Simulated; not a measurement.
Phonon-limited resistivity of RuSi₂ (P4/mmm) against temperature in μΩ·cm, PBEsol, DFPT electron-phonon coupling, linearised Boltzmann equation, harmonic crystal at a fixed cell. x, y and z are the axes of this cell:
```yaml
crystal:
  lattice:
    - [2.84692, 0.00000, 0.00000]
    - [0.00000, 2.84692, 0.00000]
    - [0.00000, 0.00000, 5.23874]
  atoms:
    - { symbol: Si, position: [0.50000, 0.50000, 0.72086] }
    - { symbol: Si, position: [0.50000, 0.50000, 0.27914] }
    - { symbol: Ru, position: [0.00000, 0.00000, 0.00000] }
```

```tsv
T	ρ (x, y)	ρ (z)
50 K	0.86	0.73
77 K	2.6	2.2
100 K	4.6	3.8
150 K	9.5	…
200 K	…	11.8
250 K	19.6	15.8
273 K	22	17.6
300 K	25	19.7
350 K	29	23
400 K	34	27
500 K	44	34
600 K	54	41
800 K	74	55
```

Task: Complete the blanks.

Result: 
- 150 K, ρ (z): 7.8
- 200 K, ρ (x, y): 14.6

A metal at this level (no band gap). Only scattering by harmonic phonons is included (no impurities, grain boundaries, electron-electron scattering or thermal expansion). Spin-orbit coupling is left out. The squared frequency of the phonon mode least converged on the k mesh is uncertain by about 14 %. Halving the electron mesh (28x28x16) moves the resistivity by up to 9 %. Smearing 0.20 eV; phonons on a 5x5x3 q mesh, which this run doesn't test and which matters most at low temperature.

Computed structure with no diffraction record at hand here (it may be known, metastable or hypothetical): RuSi2 (P4/mmm).
